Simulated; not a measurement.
# Effect of electrons 7.0×10^20 cm⁻³ on AlAs

Base system: AlAs in the zinc blende structure (space group F-43m, No. 216; a = 5.6780 Å).

Now apply this change: 0.0320 electrons added to each cell, a density of 7.0×10^20 cm⁻³, with a uniform compensating background at fixed cell and a 300 K Fermi–Dirac width.

Computed with r2SCAN (plane waves to 500 eV, PAW, spin-orbit coupling left out). k-mesh 23×23×23 (Γ-centred); smearing 0.0259 eV (Fermi–Dirac).

| quantity | base | changed | shift |
|---|---|---|---|
| gap between the host's bands | 1.82 eV | 1.81 eV | -0.01 eV |
| gap character | indirect, Γ → X | indirect, Γ → X | – |
| valley order (the lowest conduction-band minima on the path, energy above the VBM, named in the base's zone) | X along ⟨100⟩ 1.82 eV; L along ⟨111⟩ 2.62 eV; Γ 2.63 eV | X along ⟨100⟩ 1.81 eV; L along ⟨111⟩ 2.62 eV; Γ 2.62 eV | – |
| Fermi level relative to the doped band's edge (positive inside the band; to 0.05 eV) | – | +0.35 eV | – |

Final structure:

```xyz
2
Lattice="0.0000 2.8390 2.8390 2.8390 0.0000 2.8390 2.8390 2.8390 0.0000" Properties=species:S:1:pos:R:3 pbc="T T T"
As     4.2585     4.2585     4.2585
Al     0.0000     0.0000     0.0000
```
Cell charge -0.032034.

Carriers are added with a uniform compensating background; total energy and stress of such cells depend on the potential's zero and are not compared; many-body gap narrowing is missing at this level. Whether these cells are dynamically stable was not tested.

The program is a code for electronic structure.
